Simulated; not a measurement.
Base system: SnS$_{2}$ in the CdI2 type structure (space group P-3m1, No. 164; a = 3.661 Å, c = 5.964 Å; layered, stacked along the Cartesian z axis). Axes: x lies along a and z along c of the hexagonal cell.

Computed with r2SCAN+rVV10, no SOC.

For the base:

* **Band gap**: 1.76 eV
* **Smallest direct gap**: 2.23 eV
* **Shortest interatomic distance**: 2.571 Å

Now apply this change: a pure shear with ε_xy = ε_yx = 0.0391; the atoms relax in the strained cell.

Task: What happens to the band gap?

Result: The band gap falls by 0.40 eV (1.76 eV → 1.36 eV).

Task: Predict the new smallest direct gap.

Result: The smallest direct gap shrinks by 0.10 eV, from 2.23 eV to 2.13 eV.

Task: What does the calculation give for the stress after the change?

Result: The stress (xx, yy, zz, yz, xz, xy; compression positive) amounts to (0.13, 0.84, -0.02, -0.02, 0.07, -3.90) GPa.

Task: Estimate the effect on the shortest interatomic distance.

Result: The shortest interatomic distance decreases by 0.052 Å, from 2.571 Å to 2.519 Å.

Task: What happens to the energy relative to the base?

Result: The energy grows by 22 meV/atom.

No phonon test of stability was made.
